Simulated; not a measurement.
Band-edge transport in semiconductors and insulators: PbI2 (R-3m) under several functionals (unnamed code with spin-orbit coupling). The PBE cell:

```yaml
crystal:
  lattice:
    - [2.27635, 1.31425, 7.05254]
    - [-2.27635, 1.31425, 7.05254]
    - [0.00000, -2.62850, 7.05254]
  atoms:
    - { symbol: Pb, position: [0.00000, 0.00000, 0.00000] }
    - { symbol: I, position: [0.75616, 0.75616, 0.75616] }
    - { symbol: I, position: [0.24384, 0.24384, 0.24384] }
```

| Functional | cell relaxed with | volume (Å³/atom) | band gap | electron conductivity mass | hole conductivity mass | Seebeck coefficient, n-type 1e19 cm⁻³ |
|---|---|---|---|---|---|---|
| PBE | PBE+d3bj | 42.20 | 1.41 eV | 0.41 mₑ | 0.69 mₑ | -221 μV/K |
| PBEsol | PBEsol+d3bj | 38.67 | 1.18 eV | 0.33 mₑ | 0.41 mₑ | -191 μV/K |
| r2SCAN | r2SCAN+d4 | 43.67 | … | … | … | … |

Task: Given the cheaper levels, estimate the r2SCAN row.

Result: 
- r2SCAN, band gap: 1.83 eV
- r2SCAN, electron conductivity mass: 0.49 mₑ
- r2SCAN, hole conductivity mass: 1.07 mₑ
- r2SCAN, Seebeck coefficient, n-type 1e19 cm⁻³: -251 μV/K

For the band gap, PBE gives 1.41 eV and r2SCAN 1.83 eV: PBE lies 23 % below.

The PBE and r2SCAN rows stand on cells whose volumes differ by 3.4 %, so the difference holds the effect of the cell as well as that of the functional.

Masses are for dilute carriers at 300 K, harmonic means over directions unless an axis is named. Seebeck coefficients are for the stated density at 300 K, with one relaxation time for all states and whether or not that doping can be reached.

Formula and space group known from diffraction (Crystallography Open Database), not checked to be the room-temperature form: PbI2 (R-3m).
